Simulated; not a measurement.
# HgS: strain along the normal

HgS (zinc blende, F-43m, 26.886 Å³/atom at rest) under an equal strain ε in the (111) plane with the normal axis free, as in a coherent film. PBE in a plane-wave DFT program (PAW, default set), 420 eV, 10×10×10 Γ-centred mesh, Fermi-Dirac smearing 0.05 eV; ions are relaxed within the symmetry of each cell.

Here s stands for strain and y for normal strain.

| strain (%) | normal strain (%) |
|---|---|
| -1.25 | 1.06 |
| -0.83 | 0.70 |
| -0.42 | 0.35 |
| 0.00 | 0.00 |
| 0.42 | -0.34 |
| 0.83 | -0.66 |
| 1.25 | -1.00 |
| 2.50 | ? |

Q: Using a straight line, estimate the missing y at s = 2.50 from the other rows, showing the fit.

A: Means: s 0, y 0.016. About the means, the sum of products is -3.9936 and the sum of squares of s is 4.8556; the slope is their ratio. Least squares gives y = 0.016 - 0.8225·s. Residuals (row less fit): 0.016, 0.001, -0.011, -0.016, -0.011, 0.007, 0.012; standard error 0.014 (degrees of freedom: 5). The slope, -0.82 ± 0.01, is the elastic response of the normal axis. At the withheld row, y = 0.016 - 0.8225 × 2.50 = -2.040%. The calculation gives -1.94%, 0.100% above the prediction (3.3 % of the range of y in the table). The row lies outside the fitted rows, so this is an extrapolation. From the scatter of the fitted rows alone, a prediction at this place has a standard error of 0.021%, so the miss is 4.8 times that.

One order more, fitted to all 13 runs of the series, follows each within 0.01, so the miss is the next term of a smooth law. This level leaves no gap over 0.05 eV at strain -1.25, -0.83, -0.42, 0.00, 0.42, 0.83, 1.25, 2.50, where the mesh may be coarse. HgS is here metacinnabar; cinnabar is the stable form. Rows are the converged runs of the series near zero and its far end; series whose fitted rows scatter by over a few per cent of the range, as at a crossing or softening among them, aren't shown in this form. Most that stay on the fit to the last digits aren't either.
